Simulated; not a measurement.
## A slab of composition Li2Al7F2 (11 atoms a cell, 17.0 Å from the lowest to the highest atom), a constructed model, named by its composition alone, at the in-plane lattice given

These are PBE with D3(BJ) dispersion (plane waves to 420 eV, PAW) values and carry that method's errors.

Set-up: 11 atoms; mesh 10x10x1; 0.1 eV smearing; dipole correction on; the lowest 3 atoms held, the rest relaxed from a start with the free Al atoms at fractional heights 0.42015, 0.48060, 0.54104 and 0.60149 and two flat LiF layers at 0.67015 and 0.72985; symmetry of the start imposed; no spin, no spin-orbit, no U.

End structure:

```yaml
crystal:
  lattice:
    - [2.86378, 0.00000, 0.00000]
    - [0.00000, 2.86378, 0.00000]
    - [0.00000, 0.00000, 33.50000]
  atoms:
    - { symbol: Al, position: [0.00000, 0.00000, 0.23881] }
    - { symbol: Al, position: [0.50000, 0.50000, 0.29925] }
    - { symbol: Al, position: [0.00000, 0.00000, 0.35970] }
    - { symbol: Al, position: [0.50000, 0.50000, 0.41880] }
    - { symbol: Al, position: [0.00000, 0.00000, 0.47782] }
    - { symbol: Al, position: [0.50000, 0.50000, 0.53795] }
    - { symbol: Al, position: [0.00000, 0.00000, 0.59858] }
    - { symbol: F, position: [0.00000, 0.00000, 0.68384] }
    - { symbol: Li, position: [0.50000, 0.50000, 0.68488] }
    - { symbol: F, position: [0.50000, 0.50000, 0.74481] }
    - { symbol: Li, position: [0.00000, 0.00000, 0.74253] }
```

```json
{
 "work_function_of_the_top_face": "3.36 eV",
 "energy_released_by_relaxation": "0.13 eV",
 "largest_move_of_any_atom_from_the_start": "0.50 Å",
 "cost": "about 3 core-minutes (a rough figure)"
}
```
